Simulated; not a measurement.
Start from K in the bcc (W type) structure (space group Im-3m, No. 229; a = 5.212 Å). Axes: x, y, z lie along the cube axes.

Now apply this change: biaxial strain −3.76 %, plane normal [001], relaxed out of plane (Cartesian); in-plane vectors clamped, the third vector and the atoms free.

Levels (PAW): PBEsol (420 eV, no SOC); r2SCAN (500 eV, scalar-relativistic without spin-orbit coupling).

The geometry is relaxed with PBEsol.

```
Item              Result
---------------  -------
PBEsol pressure  0.0 GPa
```

**Question.** Predict the pressure from r2SCAN.

**Answer.** The pressure goes from zero to 0.3 GPa.

Single points use the geometry relaxed with PBEsol. Their cutoffs differ, which shifts pressures a little. Stability against distortions was not tested.
